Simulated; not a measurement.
A working input for a (110) slab of MoSe2 (cut from a parent of space group no. 194; 24 atoms in the cell) (DFT, PBE, plane waves, PAW files):

Input:
```yaml
crystal:
  lattice:
    - [5.84728300, 0.00000000, 0.00000000]
    - [0.00000000, 14.10531300, 0.00000000]
    - [0.00000000, 0.00000000, 14.98910000]
  atoms:
    - { symbol: Mo, position: [0.75000000, 0.75000000, 0.33357600] }
    - { symbol: Mo, position: [0.75000000, 0.25000000, 0.33357600] }
    - { symbol: Mo, position: [0.25000000, 0.75000000, 0.44452300] }
    - { symbol: Mo, position: [0.25000000, 0.25000000, 0.44452300] }
    - { symbol: Mo, position: [0.75000000, 0.75000000, 0.55547000] }
    - { symbol: Mo, position: [0.75000000, 0.25000000, 0.55547000] }
    - { symbol: Mo, position: [0.25000000, 0.75000000, 0.66642400] }
    - { symbol: Mo, position: [0.25000000, 0.25000000, 0.66642400] }
    - { symbol: Se, position: [0.08333300, 0.63105000, 0.33357600] }
    - { symbol: Se, position: [0.41666700, 0.36895000, 0.33357600] }
    - { symbol: Se, position: [0.41666700, 0.13105000, 0.33357600] }
    - { symbol: Se, position: [0.08333300, 0.86895000, 0.33357600] }
    - { symbol: Se, position: [0.58333300, 0.63105000, 0.44452300] }
    - { symbol: Se, position: [0.91666700, 0.36895000, 0.44452300] }
    - { symbol: Se, position: [0.91666700, 0.13105000, 0.44452300] }
    - { symbol: Se, position: [0.58333300, 0.86895000, 0.44452300] }
    - { symbol: Se, position: [0.08333300, 0.63105000, 0.55547000] }
    - { symbol: Se, position: [0.41666700, 0.36895000, 0.55547000] }
    - { symbol: Se, position: [0.41666700, 0.13105000, 0.55547000] }
    - { symbol: Se, position: [0.08333300, 0.86895000, 0.55547000] }
    - { symbol: Se, position: [0.58333300, 0.63105000, 0.66642400] }
    - { symbol: Se, position: [0.91666700, 0.36895000, 0.66642400] }
    - { symbol: Se, position: [0.91666700, 0.13105000, 0.66642400] }
    - { symbol: Se, position: [0.58333300, 0.86895000, 0.66642400] }
basis:
  ecutwfc: 420.0
kpoints:
  mp_grid: { grid: [3, 1, 1] }
hamiltonian:
  xc: pbe
  pseudopotentials: { paw: { folder: ./paw }, kind: paw }
efield:
  axis: 3
  dipole_correction: true
scf:
  occupations: { method: methfessel_paxton, width: 0.2 }
output:
  forces: true
  eigenvalues: true
```

The run converged in 12 iterations: free energy E − TS (on the zero of these files) -127153.2617 eV; largest force (vector length) 2.229 eV/Å. Each of these slips is then made, one at a time:

(1)
```diff
-    - [5.84728300, 0.00000000, 0.00000000]
-    - [0.00000000, 14.10531300, 0.00000000]
-    - [0.00000000, 0.00000000, 14.98910000]
+    - [3.09424900, 0.00000000, 0.00000000]
+    - [0.00000000, 7.46421000, 0.00000000]
+    - [0.00000000, 0.00000000, 7.93189000]
```

(2)
```diff
+total_charge: 1.0
```

**Question.** What happens in each case?

**Answer.** 
(1) Cell lengths in the wrong unit (bohr against Å). The run converged in 14 iterations without an error; against the sound input the free energy goes up by 89.5 eV/atom and the largest force goes from 2.229 to 315.3 eV/Å.

(2) An unintended net charge. The program stopped before any SCF iteration.
```
Error: efield: with total_charge ≠ 0 without external_charges — the saw-weighted dipole of a charged cell depends on the ramp position (the isolated-slab reference a dipole correction restores does not exist for a charged slab), so the field energy is ill-defined under the jellium convention; neutralise the cell or drop the efield: block, which cry [...]
```

The starting cell comes from a database of computed structures (which also holds hypothetical and non-ambient phases and stackings), without a prior relaxation at this level. The slab is cut from that crystal, and its faces are unrelaxed. Its lattice was rescaled in the plane by a random factor within 2.5 % of one. Spin polarisation is off. In the base run, forces exceed 1 eV/Å.

Left out of this page: 3 runs of the series outside the window shown, repeating another row's setting, or not comparable; 1 run of the series stopped by limits of time or memory.
